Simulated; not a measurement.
# MnGaGe, element substitutions

The parent structure is MnGaGe (space group P4/nmm, No. 129; a = 3.880 Å, c = 5.746 Å; ferromagnetic; a cell from a computed database, its experimental status unchecked).

Each row replaces one element on all its sites; cell and atoms are relaxed.

Method: plane-wave PAW DFT at the PBEsol level (unnamed code 420 eV), no spin-orbit coupling.

```
case     magnetic state  lattice parameter a  largest site moment
-------  --------------  -------------------  -------------------
base      ferromagnetic             388.0 pm              1.71 μB
Ga → B     non-magnetic             372.1 pm              0.00 μB
Ge → C     non-magnetic             369.1 pm              0.00 μB
Ge → Zn   ferromagnetic             374.1 pm              2.35 μB
```

The magnetic state is the one reached from the starting moments; the real material's order can differ, and small cells can't hold many antiferromagnetic ones. No phonon test of stability was made. As relaxed here, MnGeB, MnGaC and MnZnGa are hypothetical phases, not in the database extracts checked. Seeded moments were not kept for Ga → B and Ge → C. Spin-polarised in the final run: base and MnZnGa; the other runs are not.
